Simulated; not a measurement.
## KBr: response to strain

Base system: KBr in the rock salt structure (space group Fm-3m, No. 225; a = 6.705 Å). Axes: x, y, z lie along the cube axes.

Strains are applied to the cell and any free atomic positions relax.

Level of theory: plane-wave PAW DFT at the PBE level (unnamed code 420 eV), scalar-relativistic without spin-orbit coupling.

Notes on the quantities. energy relative to the base: free energy F.

| uniaxial strain ε_zz (%) | energy relative to the base (meV/atom) |
|---|---|
| 0 | 0.0 |
| 0.5 | 0.1 |
| 1 | 0.3 |
| 1.5 | ? |
| 2 | 1.3 |
| 2.5 | 2.0 |
| 3 | 2.8 |

**Question.** Fit ΔE = Aε² + Bε³ (ε in %) to the rows shown and predict the withheld row.

**Answer.** Least squares on the printed values gives A = 0.347 and B = -0.012 meV/atom (largest residual 0.0 meV/atom); this predicts 0.7 meV/atom, and the run gives 0.7 meV/atom, in agreement.

No phonon test of stability was made.
